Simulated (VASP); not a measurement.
AgCl: shear stress against shear

AgCl (rock salt, Fm-3m, 20.115 Å³/atom and stress up to 0.18 GPa in the relaxed cell, cube axes along x, y and z) under an engineering shear γ in the xy plane. PBEsol in VASP (plane waves, PAW), 480 eV, 10×10×10 Γ-centred mesh, Gaussian smearing 0.05 eV; ions are relaxed, or left where forces stay under 0.02 eV/Å, within the symmetry of each cell. Against the start cell, which lies near the measured one, the relaxed cell differs by -5.9 % in volume; the values below rest on it. Stress is positive for a compressed cell.

Here s stands for strain and y for shear stress.

| strain (%) | shear stress (GPa) |
|---|---|
| 0.00 | 0.00 |
| 0.50 | -0.02 |
| 1.00 | -0.04 |
| 1.50 | -0.07 |
| 3.00 | ? |

Question: Using a straight line, estimate the missing y at s = 3.00 from the other rows, showing the fit.

Answer: Means: s 0.75000, y -0.033. About the means, the sum of products is -0.057500 and the sum of squares of s is 1.2500; the slope is their ratio. Least squares gives y = 0.002 - 0.0460·s. Residuals (row less fit): -0.002, 0.001, 0.004, -0.003; standard error 0.004 (degrees of freedom: 2). The slope gives the elastic constant C44 = 4.6 ± 0.3 GPa (± standard error of the fit, which here comes almost wholly from the rounding of the tabulated stresses). At the withheld row, y = 0.002 - 0.0460 × 3.0 = -0.136 GPa. The calculation gives -0.14 GPa, which the fit meets to the printed digits. The row lies outside the fitted rows, so this is an extrapolation. The scatter of the fitted rows lies at the last printed digit.

Rows are the converged runs of the series near zero and its far end, less any whose ions stayed unrelaxed beside relaxed ones; series whose fitted rows scatter by over a few per cent of the range, as at a crossing or softening among them, aren't shown in this form. Most that stay on the fit to the last digits aren't either.
